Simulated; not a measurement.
Results of r²SCAN (PAW) for AlCr₂C (P6₃/mmc, No. 194, 8 atoms in the cell; start mp-9956).

Run with plane-wave cutoff 560 eV, 24×24×6 k mesh (along the axes of the cell as run), Fermi–Dirac smearing 0.05 eV, no spin polarisation, scalar-relativistic PAW data made under PBE.

Cell (relaxed at this level):

```xyz
8
Lattice="2.8231 0.0000 0.0000 -1.4116 2.4449 0.0000 0.0000 0.0000 12.6390" Properties=species:S:1:pos:R:3 pbc="T T T"
Al     1.4116     0.8150     3.1597
Al     0.0000     1.6299     9.4792
Cr     0.0000     1.6299     5.2503
Cr     1.4116     0.8150     7.3887
Cr     1.4116     0.8150    11.5698
Cr     0.0000     1.6299     1.0692
C      0.0000     0.0000     6.3195
C      0.0000     0.0000     0.0000
```

**Question.** What does this level give for the bulk modulus of the non-magnetic state?

**Answer.** 
- bulk modulus = 204 GPa

The run finds no gap. Magnetic order on Cr was not tried; it may lie lower in energy and change the cell and the bulk modulus.

Note: the bulk modulus is −V dP/dV from two relaxed cells at ±2 % in volume; the relaxation could not lower the start's symmetry, so the cell can be a saddle point above a distorted one.

A start named mp-… is a Materials Project structure, which need not be a measured phase.
